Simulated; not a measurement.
Checking a run of the unnamed code on MnFeSn4 (I422, 6 atoms in the cell). The aim is a self-consistent single point with DFT, PBEsol, plane waves, PAW files made with PBE.

Cell that was meant: a = 5.5308 Å, b = 5.5308 Å, c = 5.5308 Å, α = 104.08°, β = 104.08°, γ = 120.89°.

Part of the input:

Unnamed-code input:
```yaml
    - { symbol: Sn, position: [0.587030, 0.087030, 0.174060] }
    - { symbol: Sn, position: [0.087030, 0.912970, 0.500000] }
kpoints:
  mp_grid: { grid: [1, 1, 1] }
hamiltonian:
  xc: pbesol
  pseudopotentials: { paw: { folder: ./paw }, kind: paw }
```

Output (repeated stretches shortened):

```
WARN basis.ecutwfc = 420 eV, the default
WARN dft: RAYON_NUM_THREADS=1 ignored (pool sized by the plan → 1); use --threads N
   [... lines left out ...]
PAW frozen core: Sn, regenerated for the run's functional, and the local potential with it
Initial density: superposition of atomic densities (chi_scale 0.1, normalization cell)
Starting moments: Σ|m| = 8 μB on 2 of 6 sites
Initial wavefunctions: pseudopotential atomic-orbital guess
Eigensolver: davidson
Functional: x = pbesol(κ = 0.804, μ = 0.12345679012345678), c = pbesol(β = 0.046)
SCF iter   1: F=—  HF=-32113.386673 eV  |F-HF|=—  |Δ(HF+E_count)|=         —  Δρ=6.99e-2 (↑6.99e-2 ↓3.88e-2)  dr2=3.28e0  dr2_m=2.78e0  M=5.000 μB ∫|m|=6.691 μB  β_m=0.30  ethr=3.10e-3  ⟨swp⟩=5.5  Hψ=414  notcnv=0  defer=2
Mixer restart at iter 1: flushing history
all-band conjugate gradients solve this SCF's bands
preconditioner: auto → Resta (q_TF=auto, 2.564 Å⁻¹)
   [... lines left out ...]
Mixer restart at iter 44: flushing history
SCF iter  45: F=-32112.270098 eV  HF=-32112.270102 eV  |F-HF|=3.57e-6  |Δ(HF+E_count)|=   2.35e-7  S|Δr|=  8.19e-10  Δρ=3.04e-5 (↑3.04e-5 ↓1.74e-5)  dr2=3.74e-6  dr2_m=6.12e-8  M=5.000 μB ∫|m|=7.174 μB  β_m=1.00  ethr=1.00e-12  ⟨swp⟩=3.5  Hψ=278  [...]
SCF iter  46: F=-32112.270101 eV  HF=-32112.270101 eV  |F-HF|=6.38e-8  |Δ(HF+E_count)|=   2.31e-7  S|Δr|=   3.00e-9  Δρ=3.77e-6 (↑2.77e-6 ↓3.77e-6)  dr2=6.55e-8  dr2_m=7.63e-10  M=5.000 μB ∫|m|=7.174 μB  ethr=1.00e-12  ⟨swp⟩=1.0  Hψ=398  notcnv=0
SCF 1 converged in 46 iterations: F = -32112.270101 eV  dr2 = 6.55e-8
Stability not checked (fill_not_monotonic)
an eigenvalue changed by more than its tolerance at an iteration that met the thresholds in force, so the SCF went on 2 times, its first undamped step at …
Magnetization: 5.0000 μB (46.0000 up, 41.0000 down)
Absolute magnetization: 7.1953 μB (∫|ρ↑−ρ↓|, with the PAW one-centre terms)
Spin contamination: 0.8019 ħ² per cell (⟨S²⟩ above its minimum at these occupations)
   [... lines left out ...]
Free energy (F): -32112.270101 eV
Fermi energy:    11.071241 eV
Smearing:        width narrowed from 0.1000 eV (input) to 0.0322 eV after iteration 33, whose occupations did not sum to the number of electrons (Fermi level …
   [... lines left out ...]
  atom   6  Sn     0.37678404    -0.37678404    -0.00000000
--- Stress (GPa, compression-positive) ---
      -11.521270       0.000000      -0.000000
        0.000000     -11.521270      -0.000000
       -0.000000      -0.000000      12.091204
  P = ⅓ Tr σ = -3.6504 GPa (-36.504 kbar)
  The stress holds the Pulay correction. Without it, at fixed plane waves, as pw.x and ABINIT print it: P = -3.7124 GPa
```

Q: Is anything amiss in this input, and did it matter?

A: The run is not sound. The fault is a single k-point for a small metallic cell. One k-point cannot sample the Fermi surface of a small cell. To fix it, use a converged k-point mesh. The run converged in 46 iterations without an error; against the sound input the free energy rises by 749 meV/atom, the pressure goes from -8.78 to -3.65 GPa, the largest force goes from 0.062 to 0.533 eV/Å and the size of the net moment goes from 0.70 to 0.83 μB/atom.

The sound input it was made from differs as follows (other fixes are possible):
```diff
-  mp_grid: { grid: [1, 1, 1] }
+  mp_grid: { grid: [5, 5, 5] }
```

With that input, the run converged in 21 iterations: free energy E − TS (on the zero of these files) -32116.7642 eV; Fermi level (on the code's own zero) 12.76 eV; pressure -8.78 GPa; largest force (vector length) 0.062 eV/Å; size of the cell's spin moment 4.19 μB (DFT, PBEsol, plane waves, PAW files made with PBE).

On the sound input: the starting cell comes from a database of computed structures (which also holds hypothetical and non-ambient phases and stackings), without a prior relaxation at this level. Its lattice was rescaled by a random factor within 2.5 % of one. The magnetic order is the one reached from the typed start; others were not searched systematically. With a pressure of about -9 GPa the cell is away from its equilibrium volume at this level. The unnamed code's pressure includes its estimate of the finite-basis (Pulay) stress.
